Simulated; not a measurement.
Antifluorite Na2O was calculated with PBE0 (plane waves, PAW).

Numerical settings: plane-wave cutoff 460 eV, 8×8×8 k mesh, Fermi–Dirac smearing 0.01 eV, scalar-relativistic PAW data made under PBE.

The cell is scaled about its equilibrium volume:

| V (Å³/atom) | P (GPa) | direct gap at Γ (eV) |
|---|---|---|
| 13.212 | 3.03 | 4.431 |
| 13.560 | 1.44 | 4.303 |
| 13.908 | 0.05 | 4.181 |
| 14.105 | -0.66 | 4.115 |
| 14.603 | -2.24 | 3.955 |

A straight line through the gaps at Γ against ln V gives a volume deformation potential dE_g(Γ)/d ln V of -4.7 eV: the gap at Γ widens under compression.
